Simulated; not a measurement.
A structure of Au-slab on hBN (a run towards one local minimum of the spacing) (the planes next to the gap being B/N below and Au above; layers strained to one cell) off equilibrium:

```
CELL_PARAMETERS angstrom
      5.01764     0.00000     0.00000
     -2.50882     4.34540     0.00000
      0.00000     0.00000    28.20100
ATOMIC_POSITIONS crystal
  B  0.16667 0.33333 0.31914
  B  0.16667 0.83333 0.31914
  B  0.66667 0.33333 0.31914
  B  0.66667 0.83333 0.31914
  N  0.33333 0.16667 0.31914
  N  0.33333 0.66667 0.31914
  N  0.83333 0.16667 0.31914
  N  0.83333 0.66667 0.31914
  Au 0.33333 0.33333 0.42906
  Au 0.66667 0.00000 0.42906
  Au 0.00000 0.66667 0.42906
  Au 0.66667 0.66667 0.51300
  Au 0.00000 0.33333 0.51300
  Au 0.33333 0.00000 0.51300
  Au 0.66667 0.33333 0.59694
  Au 0.00000 0.00000 0.59694
  Au 0.33333 0.66667 0.59694
  Au 0.33333 0.33333 0.68088
  Au 0.66667 0.00000 0.68088
  Au 0.00000 0.66667 0.68088
```

Calculation: PBE+D3(BJ) (plane waves to 420 eV, PAW). Spin–orbit coupling is left out. Its k-point mesh 9×9×1, Fermi–Dirac width 0.05 eV. A dipole correction is on.

Question: What forces act on the atoms (eV/Å, in the order given)?

Answer: 
```
atom      Fx      Fy      Fz
----  ------  ------  ------
B1     0.004   0.041   0.126
B2     0.033  -0.024   0.126
B3     0.000   0.000   0.074
B4    -0.037  -0.017   0.126
N5     0.009   0.017  -0.207
N6     0.000   0.000  -0.271
N7    -0.019   0.000  -0.207
N8     0.010  -0.017  -0.207
Au9   -0.017   0.011  -0.055
Au10  -0.001  -0.020  -0.055
Au11   0.018   0.010  -0.055
Au12   0.003  -0.001   0.201
Au13  -0.002  -0.002   0.201
Au14  -0.001   0.003   0.201
Au15   0.000   0.000  -0.219
Au16   0.000   0.000  -0.218
Au17   0.000   0.000  -0.215
Au18   0.000  -0.002   0.219
Au19   0.002   0.001   0.219
Au20  -0.002   0.001   0.219
```
